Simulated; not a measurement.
An H-capped Si nanowire along [111], 14 atoms a period besides the caps, relaxed period 9.512 Å, atoms relaxed at each strain.

| strain | energy (meV a period) | axial force (nN) |
|---|---|---|
| -0.015 | +16.4 | -0.35 |
| +0.015 | +12.6 | +0.30 |

Method: PBE (plane waves to 420 eV, PAW). Mesh 1×1×4. No spin polarisation. It repeats along c; a and b span vacuum. An idealised model, cut from the bulk lattice. Only distortions within the start's symmetry and period were free. Buckling under compression is shut out by symmetry and the short period. Energies are free energies at a Fermi–Dirac width of 0.02 eV, from the unstrained cell.

Largest distance between nuclei across the axis 7.3 Å.

Question: Work out the axial stiffness dF/dε in two ways, and what it means for a modulus.

Answer: From the forces: (+0.30 − (-0.35))/0.030 = 21.7 nN. From the energies: (E₊ + E₋)/(ε² c) = 0.0290 eV/(0.015² × 9.512 Å) = 13.55 eV/Å = 21.7 nN. The two agree to within 2 %. A modulus needs an area, which is a convention at this size: a disc as wide as the nuclei (7.3 Å) gives 52 GPa, one 2.5 Å wider 29 GPa.
